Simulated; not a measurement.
## Si, response to strain

The reference is Si in the diamond structure (space group Fd-3m, No. 227; a = 5.4443 Å).

Strains are applied to the cell and any free atomic positions relax.

Method: DFT with r2SCAN, PAW potentials and a 500 eV plane-wave cutoff, spin-orbit coupling left out.

Notes on the quantities. energy relative to the base: free energy F; hole mass: degenerate bands, along [100].

| case | energy relative to the base | band gap | hole mass | electron mass |
|---|---|---|---|---|
| base | 0 meV/atom | 0.78 eV | 0.17, 0.25, 0.25 mₑ (at Γ) | 0.91 mₑ along k, 0.19 mₑ across (off the special points) |
| isotropic strain +0.50 % | +1.4 meV/atom | 0.80 eV | 0.17, 0.26, 0.26 mₑ (at Γ) | 0.91 mₑ along k, 0.19 mₑ across (off the special points) |
| isotropic strain +1.00 % | +5.3 meV/atom | 0.83 eV | 0.16, 0.26, 0.26 mₑ (at Γ) | 0.96 mₑ along k, 0.19 mₑ across (off the special points) |
| isotropic strain +1.50 % | +12 meV/atom | 0.85 eV | 0.15, 0.26, 0.26 mₑ (at Γ) | 0.96 mₑ along k, 0.19 mₑ across (off the special points) |
| isotropic strain +2.00 % | +21 meV/atom | 0.87 eV | 0.15, 0.26, 0.26 mₑ (at Γ) | 0.96 mₑ along k, 0.19 mₑ across (off the special points) |
| isotropic strain +2.50 % | +32 meV/atom | 0.89 eV | 0.14, 0.27, 0.27 mₑ (at Γ) | 0.96 mₑ along k, 0.19 mₑ across (off the special points) |
| isotropic strain +3.00 % | +45 meV/atom | 0.91 eV | 0.14, 0.27, 0.27 mₑ (at Γ) | 0.97 mₑ along k, 0.20 mₑ across (off the special points) |

Effective masses come from finite differences of ±0.01 Å⁻¹. Along k means along the line from Γ to the band edge. The conduction band edge is the lowest of the k-points sampled on that line, not the exact minimum, so the step in the mass along k from 0.91 to 0.96 mₑ most likely reflects a hop to another sampled point and not a sudden effect of strain. Stability against distortions was not tested.
